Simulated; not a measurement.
The reference is Ag in the fcc (Cu type) structure (space group Fm-3m, No. 225; a = 4.1043 Å; relaxed with 0.1 eV smearing).

Structures relaxed with r2SCAN, spin-orbit coupling left out.

Base:

Simulated powder pattern, Cu Kα1, λ = 1.54056 Å (kinematic, ideal powder, no thermal factors, no anomalous dispersion; the 14 strongest lines at most, above 2 %, up to 2θ = 90°):

```
2θ (°)  I/Imax (%)    hkl
------  ----------  -----
37.94          100  (111)
44.09           48  (200)
64.12           30  (220)
76.99           35  (311)
81.10           10  (222)
```

Modification: an isotropic linear strain of −1.50 %, atoms relaxed at fixed cell.

**Question.** Where do the lines fall after the change?

**Answer.** 
Simulated powder pattern, Cu Kα1, λ = 1.54056 Å (kinematic, ideal powder, no thermal factors, no anomalous dispersion; the 14 strongest lines at most, above 2 %, up to 2θ = 90°):

```json
[
 {"2θ (°)": "38.54", "d (Å)": "2.334", "I/Imax (%)": "100", "hkl": "(111)"},
 {"2θ (°)": "44.80", "d (Å)": "2.021", "I/Imax (%)": "48", "hkl": "(200)"},
 {"2θ (°)": "65.22", "d (Å)": "1.429", "I/Imax (%)": "30", "hkl": "(220)"},
 {"2θ (°)": "78.39", "d (Å)": "1.219", "I/Imax (%)": "34", "hkl": "(311)"},
 {"2θ (°)": "82.60", "d (Å)": "1.167", "I/Imax (%)": "10", "hkl": "(222)"}
]
```

The indices refer to the base's conventional cell; one index is shown for lines that coincide.

Stability against distortions was not tested.
